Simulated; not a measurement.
Start of a relaxation of alpha cristobalite (1 0 1) on rock-salt MgO (1 1 1), 6 anions of the cut taken off so that formal charges cancel (film strained to the substrate, started from cuts of the bulks and a machine-learned relaxation; slabs Mg30O36 and Si10O14, which can lie off the formulas), prepared with a machine-learned potential:

```
CELL_PARAMETERS angstrom
      9.02330     0.00000     0.08449
      0.00000     5.20960    -0.02261
      1.35781     2.28028    23.24805
ATOMIC_POSITIONS crystal
  Mg 0.85004 0.20972 0.07475
  Mg 0.50346 0.25583 0.06522
  Mg 0.69219 0.69302 0.07065
  Mg 0.16654 0.24018 0.06533
  Mg 0.32702 0.72814 0.07112
  Mg 0.04685 0.91437 0.97574
  Mg 0.82271 0.84209 0.17407
  Mg 0.48952 0.84804 0.17357
  Mg 0.65348 0.34101 0.17626
  Mg 0.14695 0.85113 0.17210
  Mg 0.31905 0.35113 0.17408
  Mg 0.98855 0.35773 0.17308
  Mg 0.79842 0.47094 0.28148
  Mg 0.46631 0.47289 0.28091
  Mg 0.63345 0.97264 0.28224
  Mg 0.13324 0.47689 0.28054
  Mg 0.30023 0.97565 0.27985
  Mg 0.96471 0.97308 0.28101
  Mg 0.78078 0.09481 0.39280
  Mg 0.44526 0.09870 0.39032
  Mg 0.61378 0.60255 0.38675
  Mg 0.10735 0.09892 0.38498
  Mg 0.28267 0.60220 0.38642
  Mg 0.94406 0.58385 0.38878
  Mg 0.79355 0.69852 0.49636
  Mg 0.45725 0.69807 0.49767
  Mg 0.60772 0.21152 0.49708
  Mg 0.08766 0.71995 0.48771
  Mg 0.22213 0.21943 0.48921
  Mg 0.88528 0.17019 0.56305
  O  0.82256 0.91838 0.01493
  O  0.55721 0.99032 0.97574
  O  0.69475 0.36243 0.02256
  O  0.26528 0.93488 0.99145
  O  0.41108 0.52906 0.00403
  O  0.03158 0.28707 0.99818
  O  0.82258 0.51612 0.12517
  O  0.49718 0.54670 0.11849
  O  0.66014 0.02317 0.12046
  O  0.17345 0.53151 0.11835
  O  0.33366 0.05335 0.11085
  O  0.00444 0.05470 0.12147
  O  0.80802 0.15512 0.22819
  O  0.47517 0.16150 0.22547
  O  0.64088 0.65850 0.22815
  O  0.14572 0.16511 0.22616
  O  0.31078 0.66758 0.22452
  O  0.97776 0.66171 0.22649
  O  0.78886 0.78466 0.33318
  O  0.45499 0.78289 0.33472
  O  0.61898 0.28483 0.33479
  O  0.12771 0.79107 0.33138
  O  0.29376 0.28364 0.33336
  O  0.95466 0.28782 0.33267
  O  0.74921 0.42094 0.44007
  O  0.42483 0.39053 0.45218
  O  0.59415 0.90507 0.44040
  O  0.11662 0.41583 0.43146
  O  0.27627 0.89457 0.44859
  O  0.94399 0.89653 0.43484
  O  0.71742 0.96561 0.54325
  O  0.32888 0.08307 0.61421
  O  0.52037 0.44293 0.56687
  O  0.10896 0.98700 0.55193
  O  0.26531 0.59295 0.60042
  O  0.95427 0.49835 0.53382
  Si 0.91686 0.94914 0.68107
  Si 0.39439 0.37595 0.61950
  Si 0.38094 0.31425 0.75987
  Si 0.19555 0.87823 0.60821
  O  0.08161 0.84471 0.66674
  O  0.41783 0.37936 0.68940
  O  0.85821 0.19500 0.64866
  O  0.82301 0.76430 0.72757
  O  0.20062 0.27749 0.77527
  Si 0.50379 0.78895 0.82508
  Si 0.05086 0.23698 0.81903
  Si 0.98515 0.39570 0.93220
  Si 0.85020 0.74334 0.79747
  O  0.68491 0.76319 0.82977
  O  0.44107 0.55049 0.79329
  O  0.09291 0.23117 0.88688
  O  0.46481 0.05338 0.78564
  O  0.96315 0.97922 0.80506
  O  0.42703 0.78343 0.89153
  O  0.93307 0.47117 0.80880
  O  0.81817 0.25842 0.92305
  Si 0.72021 0.13222 0.97921
  Si 0.41404 0.79936 0.96147
  O  0.99852 0.69527 0.92039
```

Level of theory: PBE (plane waves to 420 eV, PAW). Scalar-relativistic, without spin–orbit coupling; the runs are not spin-polarised. Its k-point mesh 3×5×1, Fermi–Dirac width 0.05 eV.

Held fixed: cell quantities a, b, gamma; free forces relaxed under 0.04 eV/Å.

What does it relax into, and how much energy is released?

The energy falls by 1.059 eV, and the end has space group P1.

```
CELL_PARAMETERS angstrom
      9.02183     0.00094     0.18322
      0.00079     5.20909    -0.07613
      1.62002     2.03779    22.41186
ATOMIC_POSITIONS crystal
  Mg 0.85012 0.20004 0.07149
  Mg 0.50727 0.24030 0.06419
  Mg 0.69649 0.68348 0.06753
  Mg 0.16790 0.21455 0.06143
  Mg 0.32979 0.70685 0.07218
  Mg 0.04467 0.90587 0.96675
  Mg 0.82391 0.82682 0.17279
  Mg 0.49133 0.83370 0.17405
  Mg 0.65407 0.32972 0.17611
  Mg 0.14465 0.83674 0.17187
  Mg 0.31761 0.33568 0.17428
  Mg 0.98806 0.34252 0.17200
  Mg 0.79447 0.46214 0.28389
  Mg 0.46172 0.46356 0.28339
  Mg 0.63003 0.96299 0.28406
  Mg 0.12715 0.46748 0.28284
  Mg 0.29409 0.96584 0.28233
  Mg 0.95998 0.96345 0.28338
  Mg 0.77398 0.09197 0.39703
  Mg 0.43877 0.09605 0.39370
  Mg 0.60819 0.59827 0.39150
  Mg 0.09363 0.09753 0.39071
  Mg 0.26922 0.59724 0.39038
  Mg 0.93032 0.58136 0.39610
  Mg 0.76469 0.72358 0.51450
  Mg 0.42891 0.70646 0.49740
  Mg 0.61244 0.21915 0.50252
  Mg 0.06236 0.72577 0.49623
  Mg 0.22174 0.21898 0.49319
  Mg 0.87835 0.21182 0.58154
  O  0.82073 0.90844 0.00521
  O  0.54829 0.00375 0.97495
  O  0.69717 0.36040 0.01853
  O  0.25421 0.93401 0.99050
  O  0.41375 0.53607 0.99904
  O  0.02304 0.28902 0.99273
  O  0.82523 0.50447 0.12239
  O  0.49911 0.53283 0.11692
  O  0.66242 0.00991 0.11710
  O  0.17284 0.50944 0.11688
  O  0.33559 0.03866 0.10890
  O  0.00424 0.03547 0.11718
  O  0.80721 0.14487 0.22761
  O  0.47307 0.14942 0.22587
  O  0.63940 0.64780 0.22827
  O  0.14229 0.15123 0.22609
  O  0.30819 0.65545 0.22502
  O  0.97530 0.65039 0.22646
  O  0.78141 0.78053 0.33582
  O  0.44846 0.77745 0.33823
  O  0.61248 0.27806 0.33703
  O  0.11975 0.78413 0.33472
  O  0.28478 0.27734 0.33633
  O  0.94867 0.28207 0.33564
  O  0.74576 0.42192 0.44331
  O  0.41435 0.39190 0.45376
  O  0.58542 0.91007 0.44844
  O  0.10289 0.41798 0.44043
  O  0.26304 0.89357 0.45290
  O  0.92870 0.89892 0.44139
  O  0.71528 0.01924 0.55890
  O  0.34509 0.12493 0.60123
  O  0.54238 0.49464 0.56104
  O  0.09958 0.01273 0.55980
  O  0.28414 0.63199 0.59241
  O  0.92512 0.54910 0.55194
  Si 0.96291 0.97081 0.69750
  Si 0.41263 0.41111 0.61231
  Si 0.39668 0.31598 0.75445
  Si 0.20759 0.91004 0.60920
  O  0.12937 0.86355 0.67781
  O  0.43429 0.40163 0.68381
  O  0.91555 0.22950 0.66741
  O  0.83564 0.74748 0.71750
  O  0.21529 0.27395 0.76867
  Si 0.51199 0.79684 0.82027
  Si 0.06024 0.22852 0.80994
  Si 0.97800 0.38848 0.92544
  Si 0.85010 0.71683 0.78897
  O  0.69345 0.76501 0.82718
  O  0.45186 0.54466 0.79220
  O  0.08649 0.19877 0.88055
  O  0.48065 0.05249 0.77690
  O  0.97729 0.97494 0.78217
  O  0.42490 0.81097 0.88646
  O  0.93891 0.45599 0.80269
  O  0.81124 0.26115 0.91352
  Si 0.71806 0.12970 0.97348
  Si 0.40833 0.80917 0.95935
  O  0.00185 0.68364 0.90695
```
